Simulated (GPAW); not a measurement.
## Worked example: self-consistent single point of Cu2WSe4 (I-42m, 7 atoms in the cell) in GPAW

Computed with PBEsol, GPAW PAW datasets PBEsol (made by gpaw-setup) (plane waves; GPAW).

This input was run:

```python
from ase import Atoms
from ase.units import GPa
from gpaw import GPAW

atoms = Atoms(['Cu', 'Cu', 'W', 'Se', 'Se', 'Se', 'Se'],
              cell=[[-2.724732, 2.724732, 5.495190],
                    [2.724732, -2.724732, 5.495190],
                    [2.724732, 2.724732, -5.495190]],
              scaled_positions=[[0.000000, 0.500000, 0.500000],
                                [0.500000, 0.000000, 0.500000],
                                [0.000000, 0.000000, 0.000000],
                                [0.882870, 0.367330, 0.000000],
                                [0.632670, 0.632670, 0.515540],
                                [0.367330, 0.882870, 0.000000],
                                [0.117130, 0.117130, 0.484460]],
              pbc=True)

calc = GPAW(mode={'name': 'pw', 'ecut': 800},
            xc='PBEsol',
            kpts=(3, 3, 3),
            occupations={'name': 'fixed-uniform'},
            nbands=-4,
            convergence={'density': 1e-05, 'bands': -2},
            symmetry={'symmorphic': False, 'tolerance': 0.0005},
            maxiter=120)

atoms.calc = calc

energy = atoms.get_potential_energy()
print('Energy (eV):', round(energy, 6))
forces = atoms.get_forces()
print('Forces (eV/Ang):')
print(forces.round(5))
stress = atoms.get_stress()
print('Stress (GPa, Voigt):', (stress / GPa).round(4))
```

Log, with long lists cut:

```
Input parameters:
  convergence: {bands: -2,
                density: 1e-05}
  kpts: [3 3 3]
  maxiter: 120
  mode: {ecut: 800,
         name: pw}
  nbands: -4
  occupations: {name: fixed-uniform}
  symmetry: {symmorphic: False,
             tolerance: 0.0005}
  xc: PBEsol

species:
  Cu:
    name: Copper
    Z: 29.0
    valence: 11
    core: 18
    charge: 0.0
    file: Cu.PBEsol.gz

    # Using partial waves for Cu as LCAO basis

  W:
    name: Tungsten
    Z: 74.0
    valence: 14
    core: 60
    charge: 0.0
    file: W.PBEsol.gz

    # Using partial waves for W as LCAO basis

  Se:
    name: Selenium
    Z: 34.0
    valence: 6
    core: 28
    charge: 0.0
    file: Se.PBEsol.gz

    # Using partial waves for Se as LCAO basis

Reference energy: -792845.058574  # eV

Spin-paired calculation

Convergence criteria:
 Maximum [total energy] change in last 3 cyles: 0.0005 eV / valence electron
 Maximum integral of absolute [dens]ity change: 1e-05 electrons / valence electron
 Maximum integral of absolute [eigenst]ate change: 4e-08 eV^2 / valence electron
 Maximum number of scf [iter]ations: 120

Symmetries present (total): 8
Symmetries with fractional translations: 0
27 k-points: 3 x 3 x 3 Monkhorst-Pack grid
6 k-points in the irreducible part of the Brillouin zone
       k-points in crystal coordinates                weights
   0:     0.00000000    0.00000000    0.00000000          1/27
   1:     0.33333333   -0.33333333    0.00000000          4/27
   2:     0.33333333   -0.33333333    0.33333333          4/27
   3:     0.33333333    0.00000000    0.00000000          8/27
   4:     0.33333333    0.33333333   -0.33333333          2/27
   5:     0.33333333    0.33333333    0.33333333          8/27

Wave functions: Plane wave expansion
  Cutoff energy: 800.000 eV
  Number of coefficients (min, max): 8362, 8441
  Pulay-stress correction: 0.000000 eV/Ang^3 (de/decut=0.000000)

Occupation numbers: # Uniform distribution of occupation numbers

Eigensolver

Densities:
  Coarse grid: 45*45*45 grid
  Fine grid: 90*90*90 grid
  Total Charge: 0.000000

Density mixing:
  Method: separate
  Backend: pulay
  Linear mixing parameter: 0.05
  old densities: 5
  Damping of long wavelength oscillations: 50

Hamiltonian:
  XC and Coulomb potentials evaluated on a 90*90*90 grid
  External potential:
    NoExternalPotential

XC parameters: PBEsol with 2 nearest neighbor stencil

Number of atoms: 7
Number of atomic orbitals: 47
Number of bands in calculation: 34
Number of valence electrons: 60
Bands to converge: 32

Density initialized from atomic densities
  34 bands from LCAO basis set

Atomic positions and initial magnetic moments

Positions:
   0 Cu     2.724732    0.000000    0.000000    ( 0.0000,  0.0000,  0.0000)
   1 Cu     0.000000    2.724732    0.000000    ( 0.0000,  0.0000,  0.0000)
   2 W      0.000000    0.000000    0.000000    ( 0.0000,  0.0000,  0.0000)
   3 Se    -1.404708    1.404708    6.870087    ( 0.0000,  0.0000,  0.0000)
   4 Se     1.404708    1.404708    4.120293    ( 0.0000,  0.0000,  0.0000)
   5 Se     1.404708   -1.404708    6.870087    ( 0.0000,  0.0000,  0.0000)
   6 Se     1.320024    1.320024   -1.374897    ( 0.0000,  0.0000,  0.0000)

Unit cell:
           periodic     x           y           z      points  spacing
  1. axis:    yes   -2.724732    2.724732    5.495190    45     0.1085
  2. axis:    yes    2.724732   -2.724732    5.495190    45     0.1085
  3. axis:    yes    2.724732    2.724732   -5.495190    45     0.0856

  Lengths:   6.711590   6.711590   6.711590
  Angles:  132.095628 132.095628  70.078034

Effective grid spacing dv^(1/3) = 0.1214

     iter     time        total  log10-change:
                         energy   eigst   dens
iter:   1 --:--:--   -41.995409   +0.42
iter:   2 --:--:--   -39.547312   -0.78  -1.26
iter:   3 --:--:--   -38.715084   -0.90  -1.32
iter:   4 --:--:--   -38.463857   -0.62  -1.37
iter:   5 --:--:--   -38.662264   -1.17  -1.57
iter:   6 --:--:--   -40.198241   -0.29  -1.79
iter:   7 --:--:--   -38.214225   -0.90  -1.55
iter:   8 --:--:--   -38.164900   -1.47  -2.03
iter:   9 --:--:--   -38.162719   -2.57  -2.15
iter:  10 --:--:--   -38.160402c  -2.93  -2.32
iter:  11 --:--:--   -38.157623c  -2.44  -2.49
iter:  12 --:--:--   -38.158255c  -2.86  -2.71
iter:  13 --:--:--   -38.157610c  -3.95  -2.84
iter:  14 --:--:--   -38.155263c  -2.91  -2.90
iter:  15 --:--:--   -38.154071c  -4.00  -3.21
   [... 7 lines left out ...]
iter:  23 --:--:--   -38.154033c  -5.76  -4.45
iter:  24 --:--:--   -38.154033c  -5.94  -4.50
iter:  25 --:--:--   -38.154032c  -5.89  -4.61
iter:  26 --:--:--   -38.154033c  -6.06  -4.68
iter:  27 --:--:--   -38.154032c  -6.18  -4.75
iter:  28 --:--:--   -38.154032c  -6.20  -5.12c
iter:  29 --:--:--   -38.154032c  -6.49  -5.16c
iter:  30 --:--:--   -38.154032c  -6.51  -5.23c
iter:  31 --:--:--   -38.154032c  -6.66  -5.61c
iter:  32 --:--:--   -38.154032c  -6.82  -5.69c
iter:  33 --:--:--   -38.154032c  -7.06  -5.80c
iter:  34 --:--:--   -38.154032c  -6.66  -5.93c
iter:  35 --:--:--   -38.154032c  -7.00  -5.99c
iter:  36 --:--:--   -38.154032c  -7.39  -6.01c
iter:  37 --:--:--   -38.154032c  -7.28  -6.19c
iter:  38 --:--:--   -38.154032c  -7.66c -6.30c

Converged after 38 iterations.

Dipole moment: (-0.000000, 0.000000, -0.000000) |e|*Ang

Energy contributions relative to reference atoms: (reference = -792845.058574)

Kinetic:        +33.140669
Potential:      -37.889128
External:        +0.000000
XC:             -33.488436
Entropy (-ST):   +0.000000
Local:           +0.082863
SIC:             +0.000000
--------------------------
Free energy:    -38.154032
Extrapolated:   -38.154032

Showing only first 2 kpts
 Kpt  Band  Eigenvalues  Occupancy
  0    28      3.88923    2.00000
  0    29      3.90125    2.00000
  0    30      6.07833    0.00000
  0    31      6.50765    0.00000

  1    28      4.20337    2.00000
  1    29      4.41172    2.00000
  1    30      6.29727    0.00000
  1    31      6.79871    0.00000

Fermi level: 5.24503

Gap: 1.667 eV
Transition (v -> c):
  (s=0, k=1, n=29, [0.33, -0.33, 0.00]) -> (s=0, k=0, n=30, [0.00, 0.00, 0.00])
Direct/indirect transitions are different
Direct gap: 1.861 eV
Transition at: (s=0, k=2, n=29, [0.33, -0.33, 0.33])
Energy (eV): -38.154032

Forces in eV/Ang:
  0 Cu    0.00000   -0.00000    0.00000
  1 Cu    0.00000   -0.00000    0.00000
  2 W     0.00000   -0.00000    0.00000
  3 Se    0.49733   -0.49733    0.89546
  4 Se   -0.49733   -0.49733   -0.89546
  5 Se   -0.49733    0.49733    0.89546
  6 Se    0.49733    0.49733   -0.89546

Stress tensor:
    -0.026805     0.000000    -0.000000
     0.000000    -0.026805    -0.000000
    -0.000000    -0.000000    -0.026832
Stress (GPa, Voigt): [-4.2946 -4.2946 -4.2989 -0.     -0.      0.    ]
```

The run converged in 38 iterations. GPAW prints stress with tension positive.

The starting cell comes from a database of computed structures (which also holds hypothetical and non-ambient phases and stackings), without a prior relaxation at this level. Its lattice was rescaled by a random factor within 2.5 % of one. Spin-orbit coupling is off. With a pressure of about 4 GPa the cell is away from its equilibrium volume at this level. Forces in this geometry exceed 1 eV/Å.

Cost on one core of a shared machine: roughly 2 min.
